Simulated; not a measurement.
# Cubic perovskite CsCdF3: band gap by level of theory

No measured value is used here.

```csv
level (code),value (eV),cell (Å³/atom)
LDA+SOC,3.08 (indirect),17.83
BLYP,3.44,17.83
PBEsol+SOC,3.22 (indirect),17.76
B3LYP (VWN-RPA form),5.49,18.80
HSE06+SOC,5.42 (indirect),17.83
PBE0,6.12,18.26
Hartree–Fock,15.32,17.83
```

Computed values are for a static lattice. A row without "(indirect)" leaves open whether its gap is direct, so the marks don't show an effect of spin–orbit coupling. Spin–orbit coupling is included only where a level's name says +SOC; with heavier elements it mostly lowers gaps and can invert bands.  PBEsol+SOC, B3LYP (VWN-RPA form), PBE0: the relaxation could not lower the start's symmetry, so the cell can be a saddle point above a distorted one. Values are at a fixed cell, not relaxed at this level and not confirmed as the measured one; PBEsol+SOC at the level's own relaxed cell; B3LYP (VWN-RPA form) at the level's own equilibrium cell; PBE0 at the level's own relaxed cell. Cutoffs and k meshes differ between the levels. The program's density-functional and Hartree–Fock values are scalar-relativistic unless marked +SOC, with PAW data made under PBE.

The program is an electronic-structure code.
